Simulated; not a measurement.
Take BiOF (space group P4/nmm, No. 129; a = 3.970 Å, c = 5.744 Å) as the base. Axes: x, y, z lie along a, b, c of the conventional cell.

Now apply this change: biaxial strain −4.74 %, plane normal [001], relaxed out of plane (Cartesian); in-plane vectors clamped, the third vector and the atoms free.

Levels (PAW): PBEsol (420 eV, scalar-relativistic without spin-orbit coupling); PBEsol+SOC (420 eV, noncollinear with spin-orbit coupling).

The geometry is relaxed with PBEsol.

* **PBEsol gap character**: indirect, Γ–X (50 % along) → M–Γ (33 % along)
* **PBEsol smallest direct gap**: 3.11 eV
* **PBEsol band gap**: 2.72 eV
* **PBEsol pressure**: 7.90 GPa

How does going to PBEsol+SOC change the gap character, smallest direct gap, band gap and pressure?

The gap character changes from indirect, Γ–X (50 % along) → M–Γ (33 % along) to indirect, k = (0, 1/4, 0) in the run's primitive reciprocal basis → Z; the smallest direct gap falls by 0.38 eV, from 3.11 eV to 2.73 eV; the band gap drops by 0.29 eV (2.72 eV → 2.43 eV); the pressure increases by 0.43 GPa, from 7.90 GPa to 8.33 GPa.

Single points use the geometry relaxed with PBEsol. Differences between runs with and without spin-orbit coupling are approximate. Spin-orbit coupling, missing from the scalar runs, can matter with Bi. Whether these cells are dynamically stable was not tested. The base started in Pmn2_1 and relaxed to P4/nmm at this level.
